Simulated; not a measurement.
We consider rock-salt LaSe, described by r²SCAN-D4 (PAW).

Settings: plane-wave cutoff 560 eV, 16×16×16 k mesh, Fermi–Dirac smearing 0.05 eV, scalar-relativistic PAW data made under PBE.

Computed points:

```csv
V (Å³/atom),E − E_lowest (meV/atom),P (GPa)
26.522,26.35,5.28
27.086,11.27,3.32
27.651,2.71,1.57
28.215,0.00,0.00
28.779,2.52,-1.41
29.344,9.74,-2.67
29.908,21.15,-3.79
```

Problem. Estimate the bulk modulus from the pressures at 27.651 and 28.779 Å³/atom, and compare it with a fit to all energies.

Solution. B = −V dP/dV. Between V = 27.651 and 28.779 Å³/atom, dP/dV = (-1.41 − (1.57))/(28.779 − 27.651) = -2.64 GPa per Å³/atom; at the midpoint 28.215 Å³/atom this gives B ≈ 74.5 GPa. The third-order Birch–Murnaghan fit gives V0 = 28.215 Å³/atom, B0 = 74.2 GPa, B′ = 4.5, which lies within 1 % of that estimate.

Spin–orbit coupling is not included; it can open a gap where bands touch, and shift volumes and moduli.

Computed values are for the static lattice.
